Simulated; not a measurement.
Defect migration in InPd (Pm-3m): In vacancy, neutral cell. The step: one Pd neighbour of the other sublattice jumps into the vacancy and becomes an antisite; the atom moves 2.79 Å along (-0.49, -0.49, 0.47) of the unit cell; from a vacant In site with 8 nearest neighbours to a vacant Pd site with 8 nearest neighbours, Pd on the In site 2.86 Å away; the moving atom starts with neighbours In at 2.81, 2 In at 2.82, 2 In at 2.84, 2 In at 2.86; Pd at 3.18, 2 Pd at 3.28, 2 Pd at 3.36, Pd at 3.43 Å and ends with In at 2.95, 2 In at 3.00, 2 In at 3.18; 2 Pd at 2.95, 4 Pd at 2.97, Pd at 3.03 Å. DFT values are from the program (plane-wave PAW, 420 eV unless said) in a cell of 36 host sites, spin-restricted, static, with no finite-size correction. Forms of the defect that were not tried may lie lower. The start lies 0.30 eV above the lowest site run (PBE). For the PBE band: the saddle point's order was not checked, and it lies on a symmetry element of the cell, where a band can be held.

```
Level                                                                           Forward barrier (eV)  Cost of the band or of the saddle's single point
------------------------------------------------------------------------------  --------------------  ------------------------------------------------
CHGNet universal potential (has no charge state), its own band                                  0.26                                                 -
PBE, a 2×2×3 k-point mesh shifted by half a step, band relaxed                                  0.43                    around 60 core-minutes (rough)
PBE, a 3×3×4 k-point mesh shifted by half a step, same geometries                               0.36             about 9 core-minutes (a rough figure)
r2SCAN at 500 eV, a 2×2×3 k-point mesh shifted by half a step, same geometries            (withheld)                       very roughly 8 core-minutes
```

Problem. Fill in the missing entries.

Solution. 
- r2SCAN at 500 eV, a 2×2×3 k-point mesh shifted by half a step, same geometries, Forward barrier (eV): 0.45

The program is a code for electronic structure.
